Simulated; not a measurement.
CdSe under load (space group P6_3mc), r2SCAN with spin-orbit coupling, rigid bands. Condition of this run: uniaxial stress along c of -0.7 GPa (compression positive) (the target of the relaxation). Band gap 1.00 eV, N_c = 8.46e17 cm⁻³ and N_v = 1.52e19 cm⁻³ at 300 K, conductivity masses along y (a = (4.29, 0.00, 0.00) Å; b = (-2.14, 3.71, 0.00) Å; c = (0.00, 0.00, 7.10) Å) of 0.113 mₑ (electrons) and 0.674 mₑ (holes). Take k_BT = 0.02585 eV.

Question: Find the intrinsic carrier density and the intrinsic Fermi level.

Answer: n_i = √(N_c N_v) exp(−E_g/2k_BT) = 3.59e18 × exp(−19.34) = 1.4e10 cm⁻³. The level lies (k_BT/2) ln(N_v/N_c) = 37 meV from mid-gap (positive towards the conduction band). Each 0.1 eV added to the gap lowers n_i by a factor of 6.9.

Question: A film of it is 5 nm thick, with its normal along the direction named. Estimate the confinement energies in an infinite well.

Answer: ħ²π²/(2m t²) = 0.376 eV·nm²/(m/mₑ × t²) gives 133 meV for electrons and 22.3 meV for holes, so the gap would widen to about 1.16 eV. Finite barriers and nonparabolic bands lower this, and with several valleys or bands the heaviest mass along the normal sets the lowest level, not this average.

Question: What built-in voltage has an abrupt junction with N_A = 1e17 and N_D = 1e17 cm⁻³, all dopants ionised?

Answer: V_bi = E_g/e − (k_BT/e) ln(N_c N_v/(N_A N_D)) = 1.00 − 0.02585 × 7.16 = 0.81 V, for the computed gap.

Rigid bands with the computed gap; masses take one relaxation time for all states. Geometry: cell and atoms relaxed with PBEsol.
